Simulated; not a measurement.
Consider this model of amorphous Al$_{28}$O$_{44}$Ge.

```
CELL_PARAMETERS angstrom
      9.05190    -0.08837     0.05141
     -0.08837     9.86568    -0.05151
      0.05141    -0.05151     9.03940
ATOMIC_POSITIONS crystal
  Al 0.29675 0.86240 0.10022
  Al 0.30945 0.31237 0.78264
  Al 0.60672 0.60743 0.34747
  Al 0.90774 0.57197 0.51811
  Al 0.64203 0.86170 0.81087
  Al 0.94550 0.84563 0.02900
  Al 0.14500 0.10892 0.54236
  Al 0.44738 0.60262 0.68347
  Al 0.62805 0.12162 0.38675
  Al 0.64731 0.88511 0.16458
  Al 0.43542 0.08087 0.66432
  Al 0.52219 0.33853 0.16586
  Al 0.91962 0.31671 0.39493
  Al 0.97957 0.55150 0.15793
  Al 0.42417 0.34286 0.44938
  Al 0.97506 0.86026 0.68080
  Al 0.64769 0.32335 0.67492
  Al 0.94054 0.09664 0.20885
  Al 0.97155 0.34596 0.70700
  Al 0.11624 0.09014 0.88881
  Al 0.65973 0.82687 0.51678
  Al 0.20802 0.33685 0.19274
  Al 0.15303 0.64184 0.78638
  Al 0.35533 0.82621 0.51880
  Al 0.47263 0.12711 0.97387
  Al 0.32647 0.54593 0.01071
  Al 0.76206 0.16848 0.93151
  Al 0.65909 0.62432 0.00723
  O  0.63359 0.03868 0.86776
  O  0.04692 0.24941 0.23875
  O  0.80132 0.18289 0.32661
  O  0.62410 0.94013 0.36589
  O  0.60106 0.70897 0.18693
  O  0.32110 0.07649 0.84432
  O  0.60179 0.16504 0.57585
  O  0.74468 0.80870 0.97466
  O  0.01866 0.77019 0.84485
  O  0.76067 0.67508 0.45192
  O  0.02514 0.75830 0.51599
  O  0.34524 0.26490 0.07073
  O  0.84122 0.94069 0.17651
  O  0.59021 0.43581 0.32180
  O  0.82757 0.54483 0.04497
  O  0.13125 0.95371 0.04646
  O  0.93531 0.11370 0.99305
  O  0.50762 0.44474 0.60471
  O  0.49650 0.69904 0.48510
  O  0.15219 0.48443 0.08820
  O  0.29868 0.99548 0.53471
  O  0.28459 0.71577 0.98534
  O  0.28379 0.70865 0.65605
  O  0.02020 0.52989 0.68619
  O  0.78420 0.86423 0.66543
  O  0.49852 0.26772 0.81357
  O  0.26964 0.81653 0.30864
  O  0.57575 0.67422 0.81692
  O  0.51395 0.90051 0.65093
  O  0.11827 0.27272 0.82650
  O  0.80164 0.29322 0.79908
  O  0.96327 0.49303 0.34359
  O  0.29997 0.50132 0.81417
  O  0.05699 0.02084 0.70590
  O  0.31105 0.23713 0.59360
  O  0.47684 0.20816 0.32042
  O  0.46919 0.95617 0.09106
  O  0.29341 0.41767 0.33965
  O  0.00812 0.73503 0.18478
  O  0.80936 0.40443 0.55682
  O  0.02445 0.24970 0.54243
  O  0.50768 0.49464 0.04586
  O  0.04619 0.01131 0.37258
  O  0.63287 0.21631 0.06959
  Ge 0.07439 0.83463 0.34190
```

Methods: PBE, scalar-relativistic without spin-orbit coupling; r2SCAN, scalar-relativistic without spin-orbit coupling; HSE06, scalar-relativistic without spin-orbit coupling. Neutral PBE cell, which sets geometry, pressure and energy: sampling: a 2×2×2 Γ-centred mesh; Fermi-Dirac width 0.02 eV; no spin polarisation. Exact exchange is cut at the faces of this 9 Å cell, which leaves hybrid gaps a finite-size error.

Preparation: random packing, a CHGNet melt and quench, and a DFT relaxation. O atoms were pushed apart during the dynamics, to hinder bonds among them. The hot cell started wider than the set density and was brought back towards it in steps. It is the lowest in DFT energy of 2 quenches. It is a model cell: composition and starting density were chosen by hand, and all elements were melted together. No dispersion term was used. The quench was far faster than any real one, so the model tends to hold more defects than a real film. One small periodic cell is one sample of the glass; other quenches scatter about these values. The volume was held where the preparation left it and the shape relaxed.

### Question
Give the pressure and the spacing of the highest filled and lowest empty levels.

### Answer

The pressure on a 2×2×2 Γ-centred mesh comes out as -1.66 GPa and the largest force and stress component on that mesh (the relaxation ran on the zone centre alone) comes out as 0.04 eV/Å and 1.7 GPa. The level gap on a 2×2×2 Γ-centred mesh (PBE) comes out as 3.03 eV and the level gap at the zone centre (PBE) comes out as 3.02 eV. The level gap at the zone centre (r2SCAN) is 3.64 eV, the level gap at the zone centre (HSE06) is 4.72 eV and the distance between the nearest levels spread over more than a fifth of the atoms or a third of the atoms of their main element (six at least) (PBE, zone centre) comes out as 3.69 eV.

### Question
At PBE and the zone centre, how localised are the states just below and above the Fermi level (participation number: the atoms over which a state spreads)?

### Answer
The highest filled state is spread over 3.1 atoms' worth, largest on O66, with weights by element (charge in smoothed Voronoi cells) O 0.95, Al 0.05, Ge 0.00. The lowest empty state is spread over 24.5 atoms' worth, largest on Ge73, with weights by element (charge in smoothed Voronoi cells) O 0.59, Al 0.27, Ge 0.14.

At PBE the levels at the filled edge of the gap are localised (band-tail or defect states), and the nearest spread-out levels lie 3.7 eV apart at the zone centre.

Cut-offs for bonds: Al-Al 2.66 Å, Al-O 2.44 Å, Al-Ge 2.65 Å, O-O 1.58 Å, O-Ge 2.23 Å, Ge-Ge 2.81 Å. Two cations that share two anions don't count as bonded, nor two that share one unless they lie closer than Al-Al 2.59 Å, Al-Ge 2.58 Å, Ge-Ge 2.57 Å.

Added carriers, by PBE, scalar-relativistic without spin-orbit coupling on the zone centre alone. Charged cells keep the cell fixed and stand in a uniform background, with no image correction, at a width of 0.01 eV; where the count is odd the moment is locked at 1 μB, unless the neutral cell bore moments. Each starts from the undistorted neutral geometry alone. PBE's self-interaction favours spread-out carriers, so it can miss traps that a hybrid finds.

### Question
What happens at PBE when the cell takes an extra electron and the atoms relax?

### Answer
Relaxation lowers the charged cell by 0.47 eV. The largest moves are O67 0.28 Å, Ge73 0.22 Å, Al24 0.20 Å, O43 0.17 Å. The level that holds the added charge spreads over 6.7 atoms' worth, most on Ge73 (weight 0.31): a partly localised carrier. Bonds broken: Al11-O54. Made neutral again at that geometry, the cell lies +1.11 eV from the neutral start.

### Question
What happens at PBE when the cell takes a hole and the atoms relax?

### Answer
Relaxation lowers the charged cell by 0.18 eV. The largest moves are O42 0.13 Å, O66 0.12 Å, O54 0.08 Å, O35 0.07 Å. The level that was emptied spreads over 7.5 atoms' worth, most on O66 (weight 0.27): a partly localised carrier. No bond crosses its cut-off with a change of over 0.15 Å (metal-metal contacts aside). Made neutral again at that geometry, the cell lies +0.29 eV from the neutral start.
